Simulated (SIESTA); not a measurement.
Worked example: self-consistent single point of CdSe (R3m, 2 atoms in the cell) in SIESTA.

Computed with SIESTA with LDA PW92, numerical atomic orbitals DZP, PseudoDojo LDA standard norm-conserving potentials (rewritten from UPF to PSML).

```xyz
2
Lattice="0.0000 3.0401 3.0401 3.0401 0.0000 3.0401 3.0401 3.0401 0.0000" Properties=species:S:1:pos:R:3 pbc="T T T"
Cd     0.0289     0.0289     0.0289
Se     1.5201     1.5201     1.5201
```

Reference input (self-consistent single point, DFT, LDA PW92, numerical atomic orbitals DZP, PseudoDojo LDA standard norm-conserving potentials (rewritten from UPF to PSML)): XC.functional = LDA; XC.authors = PW92; potentials = PseudoDojo LDA standard; PAO.BasisSize = DZP; PAO.EnergyShift = 0.005 Ry; MeshCutoff = 400 Ry; kgrid.MonkhorstPack = 6 6 6; OccupationFunction = FD; ElectronicTemperature = 0.01 eV; MaxSCFIterations = 150; SCF.Mixer.Method = Pulay; SCF.Mixer.Weight = 0.25. This run's input differs from it in these lines:

```diff
@@ -28,5 +28,5 @@
 %block kgrid.MonkhorstPack
-    6   0   0  0.0
-    0   6   0  0.0
-    0   0   6  0.0
+   12   0   0  0.0
+    0  12   0  0.0
+    0   0  12  0.0
 %endblock kgrid.MonkhorstPack
```

Output, abridged:

```
        iscf     Eharris(eV)        E_KS(eV)     FreeEng(eV)     dDmax    Ef(eV) dHmax(eV)
   scf:    1    -8058.902135    -8064.861700    -8064.861700  1.463417 -4.085491  9.853666
   scf:    2    -8067.592230    -8066.443435    -8066.443435  0.224228 -4.457285  3.825476
   scf:    3    -8066.804137    -8066.691685    -8066.691685  0.129074 -4.425941  0.527260
   scf:    4    -8066.686729    -8066.691190    -8066.691190  0.032910 -4.492643  0.462829
   scf:    5    -8066.693629    -8066.692450    -8066.692450  0.003629 -4.458562  0.361275
   scf:    6    -8066.694517    -8066.694363    -8066.694363  0.019423 -4.532431  0.097913
   scf:    7    -8066.694566    -8066.694515    -8066.694515  0.004747 -4.567066  0.011437
   scf:    8    -8066.694518    -8066.694517    -8066.694517  0.000296 -4.564789  0.004449
   scf:    9    -8066.694517    -8066.694517    -8066.694517  0.000177 -4.563473  0.000254
mix: Pulay -- inversion failed, > SVD [rank/size] 4 / 7
   scf:   10    -8066.694517    -8066.694517    -8066.694517  0.000011 -4.563392  0.000004
mix: Pulay -- inversion failed, > SVD [rank/size] 4 / 7
   scf:   11    -8066.694517    -8066.694517    -8066.694517  0.000000 -4.563393  0.000003
SCF Convergence by DM+H criterion
max |DM_out - DM_in|         :     0.0000001152
max |H_out - H_in|      (eV) :     0.0000027108
SCF cycle converged after 11 iterations

Using DM_out to compute the final energy and forces

siesta: E_KS(eV) =            -8066.6945

siesta: E_KS - E_eggbox =     -8066.6945

siesta: Atomic forces (eV/Ang):
     1   -0.176868   -0.176868   -0.176868
     2    0.175807    0.175807    0.175807
   Tot   -0.001061   -0.001061   -0.001061
   Max    0.176868
   Res    0.176339    sqrt( Sum f_i^2 / 3N )
   Max    0.176868    constrained

Stress tensor Voigt[x,y,z,yz,xz,xy] (kbar):       15.52       15.52       15.52       -6.27       -6.27       -6.27
(Free)E + p*V (eV/cell)    -8067.2388
Target enthalpy (eV/cell)    -8066.6945

siesta: Program's energy decomposition (eV):
siesta: FreeEng =     -8066.694517

   [... lines left out ...]
siesta:     0.009686   -0.003916   -0.003916
siesta:    -0.003916    0.009686   -0.003916
siesta:    -0.003916   -0.003916    0.009686

siesta: Cell volume =         56.195859 Ang**3

siesta: Pressure (static):
siesta:                Solid            Molecule  Units
siesta:          -0.00010549         -0.00015646  Ry/Bohr**3
siesta:          -0.00968609         -0.01436532  eV/Ang**3
siesta:         -15.51882069        -23.01578230  kBar
```

The run converged in 11 iterations. Against the reference run the free energy drops by 2.4 meV/atom, the pressure stays at -1.55 GPa, the largest force stays at 0.306 eV/Å and the gap on the mesh hardly changes (0.584 to 0.587 eV).

The starting cell has typed, rounded lattice constants, without a prior relaxation at this level. Its lattice was rescaled by up to half a per cent. One atom of the zinc-blende cell was moved a little off its site on purpose, which lowers the symmetry to R3m. Values carry the incompleteness of an atom-centred basis. Both meshes contain Γ, where zinc-blende CdSe has its direct gap, so the gap barely depends on the mesh here.

Cost on one core of a shared machine: roughly 40 s.
